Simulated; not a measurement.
**MgTe: strain along the normal**

MgTe (zinc blende, F-43m, 33.375 Å³/atom at rest) under an equal strain ε in the (001) plane with the normal axis free, as in a coherent film. PBEsol in a plane-wave DFT program (PAW, default set), 420 eV, 9×9×9 Γ-centred mesh, Fermi-Dirac smearing 0.05 eV; ions are relaxed within the symmetry of each cell.

Here s stands for strain and y for normal strain.

| strain (%) | normal strain (%) |
|---|---|
| -1.50 | 2.01 |
| -1.00 | 1.34 |
| -0.50 | 0.67 |
| 0.00 | 0.00 |
| 0.50 | -0.72 |
| 1.00 | -1.44 |
| 1.50 | -2.17 |
| 3.00 | ? |

Taking a straight line for y over the 7 complete rows: Means: s 0, y -0.044. About the means, the sum of products is -9.7450 and the sum of squares of s is 7.0000; the slope is their ratio. Least squares gives y = -0.044 - 1.3921·s. Residuals (row less fit): -0.034, -0.008, 0.018, 0.044, 0.020, -0.004, -0.038; standard error 0.033 (degrees of freedom: 5). The slope, -1.39 ± 0.01, is the elastic response of the normal axis, −2C12/C11 for this plane.

Task: Predict the withheld y at s = 3.00 from the fit, and compare with the calculation.

Result: y = -0.044 - 1.3921 × 3.0 = -4.220%. The calculation gives -4.45%, 0.230% below the prediction (3.6 % of the range of y in the table). The row lies outside the fitted rows, so this is an extrapolation. From the scatter of the fitted rows alone, a prediction at this place has a standard error of 0.051%, so the miss is 4.5 times that.

One order more, fitted to all 13 runs of the series, follows each within 0.02, so the miss is the next term of a smooth law. MgTe stands in this structure, whereas wurtzite is the usual form. Rows are the converged runs of the series near zero and its far end; series whose fitted rows scatter by over a few per cent of the range, as at a crossing or softening among them, aren't shown in this form. Most that stay on the fit to the last digits aren't either.
